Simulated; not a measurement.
The reference is KTaO3 in the cubic perovskite structure (space group Pm-3m, No. 221; a = 3.989 Å).

All numbers come from r2SCAN (PAW; 500 eV plane waves; no SOC), earlier PAW set.

Base values:

| Property | Value |
|---|---|
| Smallest direct gap | 3.30 eV |
| Pressure | 0.1 kbar |

The change: every lattice vector is stretched by 1.29 %; the atoms relax in the strained cell.

**Question.** How does this affect the smallest direct gap?

**Answer.** The smallest direct gap decreases by 0.092 eV to 3.20 eV.

**Question.** What does the calculation give for the energy relative to the base after the change?

**Answer.** The energy goes up by 12 meV/atom.

**Question.** What is the mean deformation potential ΔEg/Δln V of the fundamental gap, which is indirect (R to Γ)?

**Answer.** The mean deformation potential ΔEg/Δln V of the indirect gap comes out as -2.7 eV.

**Question.** Estimate the effect on the pressure.

**Answer.** The pressure shrinks by 74.15 kbar, from 0.1 kbar to -74.1 kbar.

With Ta present, leaving out spin-orbit coupling can change the band edges. Stability against distortions was not tested.
